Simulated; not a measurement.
Base system: AlRu in the CsCl type structure (space group Pm-3m, No. 221; a = 2.977 Å; relaxed with 0.1 eV smearing). Axes: x, y, z lie along the cube axes.

The values are results of an electronic-structure code, PBEsol, PAW, cutoff 420 eV, scalar-relativistic without spin-orbit coupling, not measurements.

Strains are applied to the cell and any free atomic positions relax.

One change was made to it. Results:

The shortest interatomic distance drops by 0.017 Å, from 2.578 Å to 2.561 Å; the energy increases by 5.8 meV/atom.

### Question
Which change produced these results?
A. uniaxial strain ε_zz = +0.50 %
B. uniaxial strain ε_zz = −2.00 %
C. uniaxial strain ε_zz = −1.50 %
D. uniaxial strain ε_zz = −0.50 %

### Answer
B, uniaxial strain ε_zz = −2.00 %. For comparison, the energy relative to the base in the other runs: uniaxial strain ε_zz = −1.50 % gives +3.2 meV/atom; uniaxial strain ε_zz = +0.50 % gives +0.3 meV/atom; uniaxial strain ε_zz = −0.50 % gives +0.4 meV/atom.

No phonon test of stability was made. All final runs are without spin polarisation.
